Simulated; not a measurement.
Levels about the gap of amorphous silicon nitride (Si₃₆N₄₈) (84 atoms in a cell of 960 Å³, 2.91 g/cm³; zone centre alone, so wide bands show as single levels with stretches between that a denser mesh fills), at the geometry that PBE relaxed, where it gives 0.1 GPa on a denser mesh. The participation number counts the atoms over which a state spreads; weights are charges in smoothed Voronoi cells. The levels come from a single point, so bond lengths are those of that geometry. Method of the levels: PBE, scalar-relativistic without spin-orbit coupling. Sampling: the zone centre alone; Fermi-Dirac width 0.02 eV; no spin polarisation. At PBE the levels at the filled edge of the gap are localised (band-tail or defect states), and the nearest spread-out levels lie 2.8 eV apart at the zone centre.

A CHGNet melt-quench gave the starting glass, which DFT then relaxed. N atoms were pushed apart under 1.9 Å during the dynamics, to hinder bonds among them. The hot cell started wider than the set density and was brought back towards it in steps. It is the lowest in DFT energy of 2 quenches. It is a model cell: composition and starting density were chosen by hand, and all elements were melted together. No dispersion term was used. Its density started from a set value of 2.98 and ended at 2.91 g/cm³. The quench (nominally 300 K/ps over its main leg) was far faster than any real one, so the model tends to hold more defects than a real film. One small periodic cell is one sample of the glass; other quenches scatter about these values. Volume and shape were free in the relaxation.

| E - E(highest filled), eV | filling | participation number | largest on | weight N | weight Si |
|---|---|---|---|---|---|
| -0.81 | filled | 21.9 | N, 3 neighbours | 0.88 | 0.12 |
| -0.79 | filled | 25.5 | N, 3 neighbours | 0.90 | 0.10 |
| -0.72 | filled | 18.6 | N, 3 neighbours | 0.89 | 0.11 |
| -0.70 | filled | 13.4 | N, 3 neighbours | 0.89 | 0.11 |
| -0.31 | filled | 9.9 | N, 3 neighbours | 0.90 | 0.10 |
| -0.20 | filled | 4.4 | N, 2 neighbours | 0.88 | 0.12 |
| 0.00 | filled | 3.2 | N, 2 neighbours | 0.86 | 0.14 |
| 2.07 | empty | 24.9 | Si, 4 neighbours | 0.50 | 0.50 |
| 2.85 | empty | 13.1 | Si, 4 neighbours | 0.43 | 0.57 |
| 2.99 | empty | 14.4 | Si, 4 neighbours | 0.44 | 0.56 |
| 3.13 | empty | 21.6 | Si, 4 neighbours | 0.47 | 0.53 |
| 3.33 | empty | 21.0 | Si, 4 neighbours | 0.46 | 0.54 |
| 3.56 | empty | 16.8 | Si, 4 neighbours | 0.43 | 0.57 |
| 3.86 | empty | 26.7 | Si, 4 neighbours | 0.47 | 0.53 |

Most localised among these is the filled level at +0.00 eV, on a N atom, which has 2 neighbours (Si 1.62 Å, Si 1.64 Å).
